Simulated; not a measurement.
**As: element substitutions**

The parent structure is As in the A7 type structure (space group R-3m, No. 166; layered).

Space group R-3m, hexagonal axes (No. 166); a = b = 3.7611 Å, c = 10.7335 Å, α = β = 90.00°, γ = 120.00°

```tsv
atom	site	symmetry	x	y	z
As	6c	3m	0.0000	0.0000	0.2260
```
(The calculation used a cell of 2 atoms; values per cell refer to that cell.)

Each row replaces one element on all its sites; cell and atoms are relaxed.

Computed with an electronic-structure code, r2SCAN+rVV10, PAW, cutoff 500 eV, no spin-orbit coupling.

```json
[
 {"case": "base", "shortest interatomic distance": "2.517 Å", "density": "5.68 g/cm³", "space group": "R-3m (No. 166)"},
 {"case": "As → In", "shortest interatomic distance": "3.062 Å", "density": "[?]", "space group": "R-3m (No. 166)"},
 {"case": "As → Bi", "shortest interatomic distance": "[?]", "density": "9.78 g/cm³", "space group": "R-3m (No. 166)"},
 {"case": "As → Ge", "shortest interatomic distance": "[?]", "density": "6.33 g/cm³", "space group": "Pm-3m (No. 221)"},
 {"case": "As → Pb", "shortest interatomic distance": "3.209 Å", "density": "[?]", "space group": "R-3m (No. 166)"}
]
```

Question: Complete the table.

Answer: 
- As → In, density: 7.20 g/cm³
- As → Bi, shortest interatomic distance: 3.068 Å
- As → Ge, shortest interatomic distance: 2.671 Å
- As → Pb, density: 10.66 g/cm³

No phonon test of stability was made. As relaxed here, Ge is a hypothetical phase, not in the database extracts checked. For In in this form, whether it has been made was not checked. In, Ge and Pb left the A7 type on relaxing: In and Pb ended in a rhombohedral cell with one atom, Ge in a simple cubic one. This is not the structure that In has at room temperature and ambient pressure. This is not the structure that Pb has at room temperature and ambient pressure.
